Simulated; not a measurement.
```yaml
crystal:
  lattice:
    - [3.12061, 0.00000, 0.00000]
    - [-1.56030, 2.70253, 0.00000]
    - [0.00000, 0.00000, 30.33885]
  atoms:
    - { symbol: Al, position: [0.00000, 0.00000, 0.99975] }
    - { symbol: N, position: [0.00000, 0.00000, 0.06254] }
    - { symbol: Al, position: [0.66667, 0.33333, 0.08275] }
    - { symbol: N, position: [0.66667, 0.33333, 0.14591] }
    - { symbol: Al, position: [0.33333, 0.66667, 0.16645] }
    - { symbol: N, position: [0.33333, 0.66667, 0.22960] }
    - { symbol: Al, position: [0.00000, 0.00000, 0.25012] }
    - { symbol: N, position: [0.00000, 0.00000, 0.31289] }
    - { symbol: Al, position: [0.33333, 0.66667, 0.33309] }
    - { symbol: N, position: [0.33333, 0.66667, 0.39587] }
    - { symbol: Al, position: [0.00000, 0.00000, 0.41608] }
    - { symbol: N, position: [0.00000, 0.00000, 0.47924] }
    - { symbol: Al, position: [0.66667, 0.33333, 0.49978] }
    - { symbol: N, position: [0.66667, 0.33333, 0.56293] }
    - { symbol: Al, position: [0.33333, 0.66667, 0.58345] }
    - { symbol: N, position: [0.33333, 0.66667, 0.64622] }
    - { symbol: Al, position: [0.66667, 0.33333, 0.66642] }
    - { symbol: N, position: [0.66667, 0.33333, 0.72921] }
    - { symbol: Al, position: [0.33333, 0.66667, 0.74942] }
    - { symbol: N, position: [0.33333, 0.66667, 0.81257] }
    - { symbol: Al, position: [0.00000, 0.00000, 0.83312] }
    - { symbol: N, position: [0.00000, 0.00000, 0.89626] }
    - { symbol: Al, position: [0.66667, 0.33333, 0.91679] }
    - { symbol: N, position: [0.66667, 0.33333, 0.97955] }
```

Computed with PBE (plane waves to 420 eV, PAW). No spin–orbit coupling; PBE gaps are too small against experiment. Its k-point mesh 9×9×1, Fermi–Dirac width 0.01 eV.

Which polytype is this, and how does it compare with the cubic form?

AlN 12R (hcch), stacking ACBABACBCBAC, hexagonality 50 %, space group R3m (a stacking that need not occur in nature); -10.1 meV/atom against 3C, layer spacing over a = 0.8102 (ideal 0.8165), PBE gap 3.88 eV.
